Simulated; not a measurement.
Consider Fe in the bcc (W type) structure (space group Im-3m, No. 229; a = 2.8318 Å; ferromagnetic). Axes: x, y, z lie along the cube axes.

Computed with PBE, no spin-orbit coupling.

Perturbation: every lattice vector is stretched by 1.17 %; the atoms relax in the strained cell.

Question: Predict the stress tensor and what it implies for the stiffness.

Answer: Stress of the strained cell less that of the base (GPa, compression positive):
```
   -6.4     0.0     0.0
    0.0    -6.4     0.0
    0.0     0.0    -6.4
```

Then B = −ΔP/(ΔV/V₀) with ΔV/V₀ = 0.0355 gives secant stiffness values (nonlinear terms included at this strain): B ≈ 181 GPa.

As a check, the harmonic strain energy −½ V₀ Δσ:ε is 8.0 meV/atom; the computed energy rise is 8.4 meV/atom.

The magnetic state is the one reached from the starting moments; the real material's order can differ, and small cells can't hold many antiferromagnetic ones. Whether these cells are dynamically stable was not tested.
